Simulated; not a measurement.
Consider the following.

```yaml
crystal:
  lattice:
    - [0.00000, 2.71685, 2.71685]
    - [2.71685, 0.00000, 2.71685]
    - [2.71685, 2.71685, 0.00000]
  atoms:
    - { symbol: Si, position: [0.00000, 0.00000, 0.00000] }
    - { symbol: Si, position: [0.25000, 0.25000, 0.25000] }
```

All values below come from PBEsol with spin-orbit coupling, finite-displacement electron-phonon coupling, linearised Boltzmann equation (plane waves, PAW). Condition of this run: spin-orbit coupling switched on. Geometry: relaxed with this functional, without spin-orbit coupling.

Question: What phonon-limited electron drift mobility does this give at 300 K?

Answer: 1470 cm²/(V·s).

Scattering by harmonic phonons alone: no impurities, screening or carrier-carrier scattering, bands fixed at 0 K. From a coarser fine mesh the values given move by up to 6 %. The mesh was bound by memory.
